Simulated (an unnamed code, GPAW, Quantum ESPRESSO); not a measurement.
## One structure in several programs: GaCuGeSe4 (I-4, 7 atoms in the cell)

Self-consistent single point.

```yaml
crystal:
  lattice:
    - [-2.75320, 2.75320, 5.40529]
    - [2.75320, -2.75320, 5.40529]
    - [2.75320, 2.75320, -5.40529]
  atoms:
    - { symbol: Ga, position: [0.50000, 0.50000, 0.00000] }
    - { symbol: Cu, position: [0.25000, 0.75000, 0.50000] }
    - { symbol: Ge, position: [0.75000, 0.25000, 0.50000] }
    - { symbol: Se, position: [0.11400, 0.11832, 0.47142] }
    - { symbol: Se, position: [0.88168, 0.35310, 0.99568] }
    - { symbol: Se, position: [0.64690, 0.64258, 0.52858] }
    - { symbol: Se, position: [0.35742, 0.88600, 0.00432] }
```

Shared settings, as the unnamed code writes them: kpoints.mp_grid.grid = 3 3 3; scf.occupations.method = fixed. Potentials and cutoffs stand in the table.

| code | model | pressure (GPa) | largest force (eV/Å) | gap on the mesh (eV) | cutoff |
|---|---|---|---|---|---|
| unnamed code | PBEsol+U, PAW files made with PBE | -0.76 | 0.117 | 0.974 | 30.9 Ry |
| GPAW | PBEsol+U, GPAW PAW datasets PBEsol (made by gpaw-setup) | -0.30 | 0.171 | 0.941 | 800 eV |
| Quantum ESPRESSO | PBEsol+U, PseudoDojo standard norm-conserving (PBESOL) pseudopotentials | -0.67 | 0.122 | 0.961 | 95 Ry |

Hubbard term: [{species: Cu, l: d, u_eff: 3.0}] eV.

Gaps are read on the mesh.

On the unnamed code's run: spin polarisation is off. The U value is a test value; it acts on the full 3d shell of Cu⁺.

The spread over the programs that give each value: pressure within 0.46 GPa; largest force within 0.054 eV/Å; gap on the mesh within 0.033 eV.

The unnamed code's pressure is given at a fixed set of plane waves, as the other plane-wave codes print theirs; with its correction for the finite basis it is -0.72 GPa. The programs differ in more than their code: the same U acts on different projectors, and GPAW's datasets treat 42 electrons as valence, with the 3d shells of Ga, Ge and Se frozen in the core, where Quantum ESPRESSO's potentials treat 110. Both can move gaps, forces and pressures, and these runs don't separate the two.

The starting cell comes from a database of computed structures (which also holds hypothetical and non-ambient phases and stackings), without a prior relaxation at this level.

Keys are those of the unnamed code.
